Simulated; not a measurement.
```xyz
16
Lattice="-0.0095 6.3587 6.3572 6.3646 -0.0155 6.3631 6.3541 6.3541 -0.0050" Properties=species:S:1:pos:R:3 pbc="T T T"
In     0.0544    -0.0416     0.0363
Ga     3.1769     3.1678     0.1087
In     3.1773     0.0012     3.0693
In     6.2975     3.2355     3.1156
In     0.0548     3.2159     3.1344
In     3.1764     6.2430     3.1785
In     3.1750     3.2924     6.3548
In     6.2913     6.2839     6.4086
As     1.6528     1.6476     1.5324
As     4.7032     4.7079     1.5219
Sb     4.7667     1.5857     4.7760
Sb     8.0129     4.6987     4.8289
As     1.5822     4.7677     4.7685
Sb     4.7053     7.9959     4.8284
As     4.7663     4.7494     7.9669
Sb     7.9526     7.9359     7.9471
```

The mixing enthalpy is taken against the end members in the zinc blende type, relaxed in the same cell and mesh.

Level of theory: PBE (plane waves to 420 eV, PAW). No spin–orbit coupling; with elements this heavy it can move edges by tenths of an eV. Its k-point mesh 4×4×4, Fermi–Dirac width 0.01 eV.

Q: Give the composition and order of this alloy cell, and its volume, bond lengths, mixing enthalpy and gap.

A: A 16-atom cell of (Ga,In)(As,Sb) started in the zinc blende structure, site fractions Ga 0.125, In 0.875, As 0.500, Sb 0.500, short-range order among nearest sites of the same sublattice -0.14 for Ga/In and -0.17 for As/Sb (0 is random, a negative value favours unlike neighbours), space group P1 at the end.
- volume per atom = 32.21 Å³
- In–Sb bonds (within 1.22 times the sum of covalent radii) = 2.827 Å on average, from 2.797 to 2.875 (14)
- As–In bonds (within 1.22 times the sum of covalent radii) = 2.718 Å on average, from 2.666 to 2.776 (14)
- As–Ga bonds (within 1.22 times the sum of covalent radii) = 2.585 Å on average, from 2.581 to 2.588 (2)
- Ga–Sb bonds (within 1.22 times the sum of covalent radii) = 2.722 Å on average, from 2.718 to 2.725 (2)
- mixing enthalpy per site of the first mixed sublattice = 65 meV
- departure of the mean lattice parameter from Vegard's line = under 0.15 %, inside the noise of the relaxations
- PBE gap over the mesh and listed points off it = closed or nearly so
